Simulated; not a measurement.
## A computed series for Na3Sb: response to strain

Take Na3Sb (space group P6_3/mmc, No. 194) as the base.

```xyz
8
Lattice="5.3122 0.0000 0.0000 -2.6561 4.6005 0.0000 0.0000 0.0000 9.4529" Properties=species:S:1:pos:R:3 pbc="T T T"
Sb     0.0000     3.0670     2.3632
Sb     2.6561     1.5335     7.0896
Na     0.0000     0.0000     2.3632
Na     0.0000     0.0000     7.0896
Na     0.0000     3.0670     5.5057
Na     2.6561     1.5335     0.7792
Na     0.0000     3.0670     8.6736
Na     2.6561     1.5335     3.9472
```

Cartesian axes are those of the cell as printed.

Strains are applied to the cell and any free atomic positions relax; under biaxial strain the out-of-plane vector relaxes too.

Method: plane-wave PAW DFT at the PBEsol level (unnamed code 420 eV), no spin-orbit coupling.

Notes on the quantities. pressure: mean of the normal stresses, compression positive.

```csv
case,out-of-plane strain,band gap,pressure
base,–,0.43 eV,0.00 GPa
"biaxial strain −3.00 %, plane normal [001], relaxed out of plane",?,?,?
"biaxial strain −2.25 %, plane normal [001], relaxed out of plane",+0.47 %,0.47 eV,0.98 GPa
"biaxial strain −1.50 %, plane normal [001], relaxed out of plane",+0.30 %,0.46 eV,0.63 GPa
"biaxial strain −0.75 %, plane normal [001], relaxed out of plane",+0.14 %,0.44 eV,0.30 GPa
```

Q: Fill in the withheld entries from the trend.

A: 
- biaxial strain −3.00 %, plane normal [001], relaxed out of plane, out-of-plane strain: +0.65 %
- biaxial strain −3.00 %, plane normal [001], relaxed out of plane, band gap: 0.48 eV
- biaxial strain −3.00 %, plane normal [001], relaxed out of plane, pressure: 1.36 GPa

Spin-orbit coupling, missing from the scalar runs, can matter with Sb. Whether these cells are dynamically stable was not tested.
